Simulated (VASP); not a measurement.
**GaN: energy against the displacement of an atom**

GaN (zinc blende, F-43m, 11.120 Å³/atom and stress up to 0.18 GPa in the relaxed cell, cube axes along x, y and z) under a displacement u of the N atom at (1.116, 1.116, 1.116) Å, one of 2 in the cell, and of all its periodic images, along (0, 0, 1). LDA in VASP (plane waves, PAW), 600 eV, 12×12×12 Γ-centred mesh, Gaussian smearing 0.05 eV; the cell and the other atoms are held.

Here q stands for square of the displacement and y for E less E0.

```csv
square of the displacement (Å²),E less E0 (meV/cell)
0.0000,0.0
0.0004,2.6
0.0016,10.5
0.0049,32.0
0.0324,?
```

**Question.** Fit y against q with a straight line, and predict the withheld value at q = 0.0324.

**Answer.** Means: q 0.0017250, y 11.28. About the means, the sum of products is 0.096842 and the sum of squares of q is 1.4827e-5; the slope is their ratio. Least squares gives y = 0.01 + 6531·q. Residuals (row less fit): -0.01, -0.02, 0.04, -0.01; standard error 0.03 (degrees of freedom: 2). By symmetry the energy is the same for u and −u. Twice the slope is the force constant of this zone-centre displacement, 13.06 ± 0.02 eV/Å². At the withheld row, y = 0.01 + 6531 × 0.0324 = 211.61 meV/cell. The calculation gives 207.7 meV/cell, 3.91 meV/cell below the prediction (1.9 % of the range of y in the table). The row lies outside the fitted rows, so this is an extrapolation. The scatter of the fitted rows lies at the last printed digit.

A polynomial of degree 2 through the 6 other runs of the series gives 207.7 there, so most of the miss is curvature that the fit leaves out. GaN is here a metastable form; wurtzite is the usual one. Rows are the converged runs of the series near zero and its far end, less any whose ions stayed unrelaxed beside relaxed ones; series whose fitted rows scatter by over a few per cent of the range, as at a crossing or softening among them, aren't shown in this form. Most that stay on the fit to the last digits aren't either.
